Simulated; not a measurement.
A geometry from early in the relaxation of OH on the 1x1 (0001) surface of hcp Co, ferromagnetic, one in a 2x2 cell, started at the site 'top Co'.

```yaml
crystal:
  lattice:
    - [4.98583, 0.00000, 0.00000]
    - [-2.49292, 4.31786, 0.00000]
    - [0.00000, 0.00000, 25.50000]
  atoms:
    - { symbol: Co, position: [0.33333, 0.16667, 0.38286] }
    - { symbol: Co, position: [0.33333, 0.66667, 0.38286] }
    - { symbol: Co, position: [0.83333, 0.16667, 0.38286] }
    - { symbol: Co, position: [0.83333, 0.66667, 0.38286] }
    - { symbol: Co, position: [0.16667, 0.33333, 0.45946] }
    - { symbol: Co, position: [0.16667, 0.83333, 0.45946] }
    - { symbol: Co, position: [0.66667, 0.33333, 0.45946] }
    - { symbol: Co, position: [0.66667, 0.83333, 0.45946] }
    - { symbol: Co, position: [0.33333, 0.16667, 0.54054] }
    - { symbol: Co, position: [0.33333, 0.66667, 0.54054] }
    - { symbol: Co, position: [0.83333, 0.16667, 0.54054] }
    - { symbol: Co, position: [0.83333, 0.66667, 0.54054] }
    - { symbol: Co, position: [0.16667, 0.33333, 0.61714] }
    - { symbol: Co, position: [0.16667, 0.83333, 0.61714] }
    - { symbol: Co, position: [0.66667, 0.33333, 0.61714] }
    - { symbol: Co, position: [0.66667, 0.83333, 0.61714] }
    - { symbol: O, position: [0.16667, 0.33333, 0.69322] }
    - { symbol: H, position: [0.27698, 0.33333, 0.72459] }
```

Slab: 18 atoms, 6.0 Å thick at the start under the adsorbate (thin: gaps and levels are the slab's own); k 7x7x1, smearing 0.1 eV, dipole-corrected; one frame; start symmetry kept, larger cells not searched; spin-polarised, no spin-orbit, no U, no dispersion correction.

**Question.** Which of the free atoms feel forces over three tenths of the largest in PBE, and what are they? Held atoms (counted from 1): 1, 2, 3, 4, 5, 6, 7, 8.

**Answer.** 

```csv
atom,Fx (eV/Å),Fy,Fz
Co13,0.28,-0.01,1.70
O17,-0.48,0.00,-0.85
```
